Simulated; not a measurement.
Data:

End structure of the (110) surface of rock-salt PbTe in its 1x1 cell (cut with top plane Pb + Te, bottom plane Pb + Te), outermost plane spacing 2.32 Å in the ideal cut:

```
CELL_PARAMETERS angstrom
      4.64655     0.00000     0.00000
      0.00000     6.57122     0.00000
      0.00000     0.00000    28.00000
ATOMIC_POSITIONS crystal
  Pb 0.50000 0.50000 0.30074
  Te 0.50000 0.00000 0.28632
  Pb 0.00000 0.00000 0.35992
  Te 0.00000 0.50000 0.37303
  Pb 0.50000 0.50000 0.46893
  Te 0.50000 0.00000 0.45665
  Pb 0.00000 0.00000 0.53107
  Te 0.00000 0.50000 0.54335
  Pb 0.50000 0.50000 0.64008
  Te 0.50000 0.00000 0.62697
  Pb 0.00000 0.00000 0.69926
  Te 0.00000 0.50000 0.71368
```

Slab: 12 atoms, Pb6Te6, 11.6 Å thick at the start; k 4x3x1, smearing 0.025 eV, dipole-corrected; single point; on the structure that PBE left under its start's symmetry; no spin, no spin-orbit, no U.

Question: What ionisation potential (bulk valence edge below the top vacuum level) does HSE06, at the PBE geometry give?

Answer: 6.44 eV

Question: Predict the surface energy (mean of both faces) from HSE06, at the PBE geometry.

Answer: 0.28 J/m²

Question: Predict the electron affinity (the ionisation potential less the bulk band gap) from HSE06, at the PBE geometry.

Answer: 5.17 eV
